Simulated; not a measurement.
A calculation on cubic perovskite RbZnF₃ returned lattice constant a 4.135 Å, bulk modulus 76.0 GPa, cohesive energy 3.53 eV/atom.

For reference: lattice constant a 4.122 Å (measured, temperature not stated, no zero-point or thermal correction; as tabulated in Moreira and Dias (2007), arXiv:cond-mat/0703451).

Which level of theory produced these numbers?
(A) PBE0
(B) LDA
(C) PBE
(D) PBEsol

A, PBE0

The others give: PBEsol 4.106 Å, 78.8 GPa, 3.84 eV/atom; PBE 4.188 Å, 67.9 GPa, 3.59 eV/atom; LDA 4.027 Å, 94.9 GPa, 4.34 eV/atom.

Unless a cell is named, each level is at its own relaxed cell (LDA 13.07, PBE 14.69, PBE0 14.14, PBEsol 13.84 Å³/atom).

The program's density-functional and Hartree–Fock values are scalar-relativistic unless marked +SOC, with PAW data made under PBE.
